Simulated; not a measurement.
Start of a relaxation of rock-salt MgO (0 0 1) on zinc-blende InAs (0 0 1) (film strained to the substrate, started from cuts of the bulks and a machine-learned relaxation), prepared with a machine-learned potential:

```yaml
crystal:
  lattice:
    - [4.37394, 0.00000, 0.00509]
    - [0.00000, 4.37394, -0.00221]
    - [0.76548, 1.07773, 32.10541]
  atoms:
    - { symbol: As, position: [0.00592, 0.43945, 0.09824] }
    - { symbol: As, position: [0.95254, 0.42873, 0.29095] }
    - { symbol: As, position: [0.47111, 0.94905, 0.19549] }
    - { symbol: As, position: [0.91508, 0.39880, 0.48181] }
    - { symbol: As, position: [0.43479, 0.90856, 0.38612] }
    - { symbol: In, position: [0.97936, 0.91943, 0.14921] }
    - { symbol: In, position: [0.51280, 0.63219, 0.05988] }
    - { symbol: In, position: [0.94379, 0.91725, 0.33828] }
    - { symbol: In, position: [0.46130, 0.43997, 0.24333] }
    - { symbol: In, position: [0.92414, 0.88915, 0.52695] }
    - { symbol: In, position: [0.42370, 0.39738, 0.43244] }
    - { symbol: Mg, position: [0.96709, 0.98802, 0.69149] }
    - { symbol: Mg, position: [0.46715, 0.48862, 0.69124] }
    - { symbol: Mg, position: [0.47857, 0.00451, 0.62692] }
    - { symbol: Mg, position: [0.97929, 0.50173, 0.62701] }
    - { symbol: Mg, position: [0.94320, 0.95603, 0.82180] }
    - { symbol: Mg, position: [0.44306, 0.45599, 0.82174] }
    - { symbol: Mg, position: [0.45502, 0.97226, 0.75670] }
    - { symbol: Mg, position: [0.95495, 0.47213, 0.75673] }
    - { symbol: Mg, position: [0.92028, 0.92447, 0.95155] }
    - { symbol: Mg, position: [0.41923, 0.42332, 0.95131] }
    - { symbol: Mg, position: [0.43139, 0.93968, 0.88710] }
    - { symbol: Mg, position: [0.93107, 0.43994, 0.88719] }
    - { symbol: O, position: [0.46730, 0.98881, 0.69192] }
    - { symbol: O, position: [0.96743, 0.48875, 0.69194] }
    - { symbol: O, position: [0.97999, 0.00586, 0.62638] }
    - { symbol: O, position: [0.47982, 0.50476, 0.62654] }
    - { symbol: O, position: [0.44350, 0.95684, 0.82155] }
    - { symbol: O, position: [0.94351, 0.45687, 0.82157] }
    - { symbol: O, position: [0.95550, 0.97304, 0.75670] }
    - { symbol: O, position: [0.45555, 0.47302, 0.75665] }
    - { symbol: O, position: [0.41959, 0.92425, 0.95185] }
    - { symbol: O, position: [0.91948, 0.42437, 0.95177] }
    - { symbol: O, position: [0.93152, 0.94051, 0.88640] }
    - { symbol: O, position: [0.43148, 0.44047, 0.88631] }
```

Method: PBE (plane waves to 420 eV, PAW). Spin–orbit coupling is left out; the runs are not spin-polarised. Its k-point mesh 5×5×1, Fermi–Dirac width 0.05 eV.

Held fixed: cell quantities a, b, gamma; free forces relaxed under 0.04 eV/Å.

### Question
What does it relax into, and how much energy is released?

### Answer
The energy falls by 0.787 eV, and the end has space group P1.

```yaml
crystal:
  lattice:
    - [4.36448, -0.00084, 0.28751]
    - [-0.00102, 4.37385, 0.02827]
    - [2.83829, 1.30049, 30.63154]
  atoms:
    - { symbol: As, position: [0.13610, 0.27915, 0.07991] }
    - { symbol: As, position: [0.89880, 0.22225, 0.28919] }
    - { symbol: As, position: [0.51471, 0.76153, 0.18731] }
    - { symbol: As, position: [0.64497, 0.15035, 0.49805] }
    - { symbol: As, position: [0.28680, 0.68730, 0.39112] }
    - { symbol: In, position: [0.07216, 0.75847, 0.13611] }
    - { symbol: In, position: [0.66883, 0.61570, 0.05090] }
    - { symbol: In, position: [0.84463, 0.70469, 0.34010] }
    - { symbol: In, position: [0.45561, 0.24463, 0.23838] }
    - { symbol: In, position: [0.92784, 0.63994, 0.52870] }
    - { symbol: In, position: [0.20636, 0.16968, 0.44236] }
    - { symbol: Mg, position: [0.07938, 0.08695, 0.68659] }
    - { symbol: Mg, position: [0.58067, 0.58683, 0.68680] }
    - { symbol: Mg, position: [0.65479, 0.11049, 0.61779] }
    - { symbol: Mg, position: [0.16116, 0.61035, 0.61829] }
    - { symbol: Mg, position: [0.92632, 0.03970, 0.82439] }
    - { symbol: Mg, position: [0.42636, 0.53929, 0.82444] }
    - { symbol: Mg, position: [0.50286, 0.06312, 0.75557] }
    - { symbol: Mg, position: [0.00320, 0.56324, 0.75561] }
    - { symbol: Mg, position: [0.77352, 0.99705, 0.96177] }
    - { symbol: Mg, position: [0.27265, 0.48996, 0.96223] }
    - { symbol: Mg, position: [0.34951, 0.01504, 0.89343] }
    - { symbol: Mg, position: [0.84971, 0.51670, 0.89319] }
    - { symbol: O, position: [0.57939, 0.08693, 0.68670] }
    - { symbol: O, position: [0.07976, 0.58682, 0.68688] }
    - { symbol: O, position: [0.15481, 0.11018, 0.61850] }
    - { symbol: O, position: [0.65707, 0.61105, 0.61604] }
    - { symbol: O, position: [0.42623, 0.03922, 0.82446] }
    - { symbol: O, position: [0.92617, 0.53952, 0.82456] }
    - { symbol: O, position: [0.00271, 0.06313, 0.75567] }
    - { symbol: O, position: [0.50302, 0.56307, 0.75559] }
    - { symbol: O, position: [0.27361, 0.99107, 0.96155] }
    - { symbol: O, position: [0.77063, 0.48991, 0.96419] }
    - { symbol: O, position: [0.84965, 0.01589, 0.89327] }
    - { symbol: O, position: [0.34949, 0.51507, 0.89340] }
```
